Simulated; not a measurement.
**Response to strain in Tl**

Take Tl in the hcp (Mg type) structure (space group P6_3/mmc, No. 194; a = 3.4761 Å, c = 5.4715 Å; relaxed with 0.1 eV smearing) as the base. Axes: x lies along a and z along c of the hexagonal cell.

Strains are applied to the cell and any free atomic positions relax; under biaxial strain the out-of-plane vector relaxes too.

Method: plane-wave PAW DFT at the PBEsol level (unnamed code 420 eV), no SOC.

| biaxial strain, plane normal [001], relaxed out of plane (%) | out-of-plane strain (%) |
|---|---|
| -3 | 3.49 |
| -2.5 | 2.93 |
| -2 | 2.36 |
| -1.5 | ? |
| -1 | 1.16 |
| -0.5 | 0.56 |
| 0 | 0.00 |

**Question.** Fit ε⊥ = −νε + γε² (strains in %) to the rows shown and predict the withheld row.

**Answer.** Least squares on the printed values gives ν = 1.17 (the biaxial Poisson response) and γ = -0.001 (largest residual 0.03 %); this predicts 1.75 %, and the run gives 1.76 %, in agreement.

No phonon test of stability was made.
